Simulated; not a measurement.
Subject: the adsorption energy of H2O on slab B, per molecule. Reaction: cell B + H2O (gas) → cell A. A negative value means that the right-hand side lies lower.

Cell A: a slab of SiO2 (Fd-3m) cut along (111), 69 atoms, hexagonal cell of 10.53 Å (96.0 Å²), symmetry P1 within 0.02 Å, 11.1 Å thick under 16 Å of vacuum, in-plane vectors held at the crystal's; planes from bottom to top: H4O4 | Si8O12 | O4 | Si8O12 | C3H11O2 | H, its two faces unlike (dipole correction applied); added, foreign or displaced atoms, above the top plane and below the bottom plane and within the planes: five times H bound to 1 O at 0.97 Å; three times CH3 bound through C to 1 Si at 1.85 Å; H2O with no bond to the solid, its nearest contact H···O 1.90 Å; the host is a cell whose start was taken from, or built on, an entry of a structure database, and that this text hasn't matched to a measured one; against B it holds H2O more, on a cell with 20 atoms a plane; spin state with PBE: run without spin, k-point mesh 3×3×1.
```xyz
69
Lattice="10.5274 0.0000 0.0000 5.2637 9.1170 0.0000 0.0000 0.0000 26.8382" Properties=species:S:1:pos:R:3 pbc="T T T"
O      7.5596     2.7695    10.4170
O      6.1209     4.9686    10.8607
O      2.6278     1.3363    12.7844
O      8.7916     5.0727    10.9328
O      7.3254     8.9124    14.8661
O     11.3626     2.1301    14.5712
O     12.7121     7.7270    16.9940
O      3.4519     2.0628    15.1697
Si     7.4944     4.3875    10.2236
Si     2.2687     1.3389    11.2058
Si     2.2427     1.3324    14.3590
Si    12.7102     7.4270    15.3584
O      7.4337     4.7441     8.6238
H     13.3933     8.3494    17.2881
H      8.1292     4.3610     8.0713
O     10.0003     7.4485    10.9175
O      3.5185     0.6577    10.4107
O      4.9389     6.3145    12.8104
O      6.1234     0.5931    11.0571
O      4.8258     4.2818    14.5229
O     14.0097     6.5262    14.9966
O      6.1470     6.5322    15.1429
Si    10.1730     8.9394    10.2799
Si     4.8621     5.9237    11.2392
Si     4.8555     5.9015    14.3755
Si    10.1542     2.7937    15.4618
O     10.4521     8.8651     8.6661
H     11.2218     8.3513     8.3836
O      2.0629     2.8725    10.7048
O     11.3957     5.2424    10.3471
O      7.7754     1.7020    12.8075
O      3.4742     5.1188    10.9645
O     12.7451     8.8300    14.5381
O      6.0994     1.9569    14.8490
O      8.7584     1.9470    15.2380
Si    12.7767     4.3975    10.1620
Si     7.5467     1.3652    11.2364
Si     7.5193     1.3415    14.3663
Si     7.5474     7.3646    15.3474
O     13.0363     4.4180     8.5435
H      3.2777     3.9280     8.2200
O      4.9280     7.3082    10.3877
O      8.7559     0.4112    10.7188
O     10.5690     5.6718    12.7975
O      0.9027     0.4840    10.9654
O      9.9077     4.3456    14.9919
O      8.7437     6.6751    14.4523
O     11.3343     6.6026    15.1300
Si    15.4289     8.9277    10.1818
Si    10.1787     5.8638    11.2337
Si    10.1286     5.8212    14.3509
Si     4.8570     2.8835    15.3910
O     15.4732     9.2683     8.5787
H      5.6441     8.8363     8.0673
C     10.5738     2.7537    17.2631
H      9.7291     3.1163    17.8647
H     10.8113     1.7306    17.5860
H     11.4431     3.3940    17.4708
C      8.0032     7.3210    17.1431
H      7.2232     7.7833    17.7618
H      8.1395     6.2851    17.4821
H      8.9440     7.8625    17.3111
C      5.0759     3.2361    17.1917
H      4.2456     3.8391    17.5855
H      5.1245     2.2997    17.7637
H      6.0129     3.7859    17.3570
O     12.8994     5.2234    18.4051
H     12.3563     5.2725    19.2055
H     12.7957     6.1041    17.9845
```

Cell B: a slab of SiO2 (Fd-3m) cut along (111), 66 atoms, hexagonal cell of 10.53 Å (96.0 Å²), symmetry P1 within 0.02 Å, 9.8 Å thick under 16 Å of vacuum, in-plane vectors held at the crystal's; planes from bottom to top: H4O4 | Si8O12 | O4 | Si8O12 | C3H10O, its two faces unlike (dipole correction applied); added, foreign or displaced atoms, above the top plane and below the bottom plane and within the planes: four times H bound to 1 O at 0.97 Å; OH bound through O to 1 Si at 1.64 Å; O bound to 2 Si at 1.63 Å; O bound to 2 Si at 1.62 Å; three times CH3 bound through C to 1 Si at 1.85 Å; the host is a cell whose start was taken from, or built on, an entry of a structure database, and that this text hasn't matched to a measured one; spin state with PBE: run without spin, k-point mesh 3×3×1.
```
CELL_PARAMETERS angstrom
     10.52735     0.00000     0.00000
      5.26368     9.11695     0.00000
      0.00000     0.00000    25.72815
ATOMIC_POSITIONS crystal
  O  0.53177 0.32930 0.42659
  O  0.28917 0.58486 0.40554
  O  0.18311 0.10785 0.49755
  O  0.54458 0.57422 0.42619
  O  0.19631 0.97898 0.58687
  O  0.96218 0.23503 0.56439
  O  0.83464 0.79351 0.66292
  O  0.22129 0.21740 0.58496
  Si 0.46689 0.48987 0.39924
  Si 0.13737 0.15508 0.43744
  Si 0.13990 0.13653 0.55870
  Si 0.80517 0.80980 0.59980
  O  0.49332 0.47492 0.33627
  H  0.88782 0.83917 0.67648
  H  0.59365 0.41726 0.32438
  O  0.53960 0.82489 0.40741
  O  0.28842 0.08401 0.40365
  O  0.17344 0.65128 0.49864
  O  0.54386 0.07045 0.42732
  O  0.20035 0.47716 0.57715
  O  0.96024 0.73851 0.56812
  O  0.21873 0.71711 0.59288
  Si 0.46465 0.99855 0.39325
  Si 0.13442 0.66533 0.43724
  Si 0.13776 0.64609 0.55955
  Si 0.80362 0.32118 0.59444
  O  0.47778 0.02037 0.33077
  H  0.57555 0.97062 0.31611
  O  0.04935 0.33329 0.43320
  O  0.79479 0.57275 0.40690
  O  0.68553 0.13158 0.49881
  O  0.03666 0.58895 0.42463
  O  0.70525 0.98212 0.58415
  O  0.46356 0.23637 0.56585
  O  0.71662 0.22850 0.58960
  Si 0.97247 0.48831 0.40129
  Si 0.63523 0.15493 0.43833
  Si 0.64150 0.14566 0.55983
  Si 0.30608 0.80759 0.60295
  O  0.00229 0.46138 0.33869
  H  0.10356 0.40629 0.32750
  O  0.04044 0.83840 0.42256
  O  0.78416 0.08520 0.40326
  O  0.65386 0.68206 0.49487
  O  0.03179 0.09380 0.41726
  O  0.70310 0.48168 0.56702
  O  0.45732 0.73938 0.56859
  O  0.71566 0.72331 0.58945
  Si 0.96127 0.99836 0.39440
  Si 0.63299 0.66301 0.43344
  Si 0.63206 0.65593 0.55547
  Si 0.30630 0.30863 0.59699
  O  0.97859 0.98258 0.33107
  H  0.07748 0.93353 0.31743
  C  0.83113 0.34430 0.66418
  H  0.72612 0.39757 0.68507
  H  0.90290 0.23797 0.68274
  H  0.88180 0.41299 0.66864
  C  0.35147 0.79554 0.67301
  H  0.25184 0.84563 0.69698
  H  0.41963 0.68063 0.68510
  H  0.41282 0.85248 0.68104
  C  0.33823 0.30579 0.66790
  H  0.23417 0.35438 0.68932
  H  0.40813 0.19294 0.68180
  H  0.39288 0.36862 0.67718
```

Reference: an isolated H2O molecule (singlet) in a box of 11 × 13 × 13 Å.

Computed with an electronic-structure code (plane waves, PAW), the program's default PAW set, cutoff 420 eV, 500 eV for r2SCAN. The structures are at rest with PBE+D3(BJ), within the held lattices; other levels are single points on them. HSE06 runs on coarser k-point meshes, mended by the PBE difference between the two meshes. Neutral cells; Fermi-Dirac smearing of at most 0.05 eV in the solids, energies taken to zero width. The lattices are those relaxed with PBE+D3(BJ), so at other levels the solids can be strained, which adds to the spread. Larger cells are relaxed from a start prepared with the learned potential CHGNet, on a coarser mesh till forces fall under 0.03 eV/Å, which some starts already meet. A dispersion term (D3(BJ), or D4 for r2SCAN) was computed beside these levels and is taken off wherever the name lacks it. The PAW files were made for PBE and serve at the other functionals too. Space groups of crystals are read within 0.01 Å. No zero-point or thermal terms. The structures are the rest points that the relaxations reached, not proven lowest. No correction for cell size. The water has no covalent bond to the surface: it gives a hydrogen bond to the O of the top OH group, and the value hangs in part on the treatment of dispersion. The silica framework is flexible, and its O atoms came to rest at different places in A and B, even in the bottom layer far from the water, so the value holds the energy of that rearrangement as well as the binding of the water.

### Question
Predict the value from HSE06.

### Answer
-0.27 eV, for cell B + H2O (gas) → cell A.

### Question
What do the other levels give, and how wide is the spread?

### Answer
```json
[
 {"Level": "PBE", "value (eV)": "-0.29", "less HSE06": "-0.02"},
 {"Level": "PBE+D3(BJ)", "value (eV)": "-0.39", "less HSE06": "-0.12"},
 {"Level": "r2SCAN", "value (eV)": "-0.30", "less HSE06": "-0.03"},
 {"Level": "r2SCAN+D4", "value (eV)": "-0.35", "less HSE06": "-0.08"}
]
```

The levels shown span 0.12 eV, from PBE+D3(BJ) (-0.39) to HSE06 (-0.27).

The program is a first-principles code.
